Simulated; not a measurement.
CdSe under load (space group P6_3mc), the program with PBE with spin-orbit coupling, rigid bands. Condition of this run: biaxial stress in the c plane of 1.4 GPa (compression positive) (the target of the relaxation). Band gap 0.51 eV, N_c = 4.76e17 cm⁻³ and N_v = 1.10e19 cm⁻³ at 300 K, conductivity masses along y (a = (4.23, 0.00, 0.00) Å; b = (-2.12, 3.66, 0.00) Å; c = (0.00, 0.00, 7.13) Å) of 0.0780 mₑ (electrons) and 0.489 mₑ (holes). Take k_BT = 0.02585 eV.

**Question.** What thermal injection velocity √(2k_BT/πm) limits a ballistic channel along the direction named?

**Answer.** 1.93e7 cm/s for electrons and 7.69e6 cm/s for holes, a ratio of √(m_h/m_e) = 2.50, for dilute carriers.

**Question.** Find the intrinsic carrier density and the intrinsic Fermi level.

**Answer.** n_i = √(N_c N_v) exp(−E_g/2k_BT) = 2.29e18 × exp(−9.86) = 1.2e14 cm⁻³. The level lies (k_BT/2) ln(N_v/N_c) = 41 meV from mid-gap (positive towards the conduction band). Each 0.1 eV added to the gap lowers n_i by a factor of 6.9.

**Question.** What built-in voltage has an abrupt junction with N_A = 1e16 and N_D = 1e17 cm⁻³, all dopants ionised?

**Answer.** V_bi = E_g/e − (k_BT/e) ln(N_c N_v/(N_A N_D)) = 0.51 − 0.02585 × 8.56 = 0.29 V, for the computed gap.

Rigid bands with the computed gap; masses take one relaxation time for all states. Geometry: cell and atoms relaxed with PBEsol.
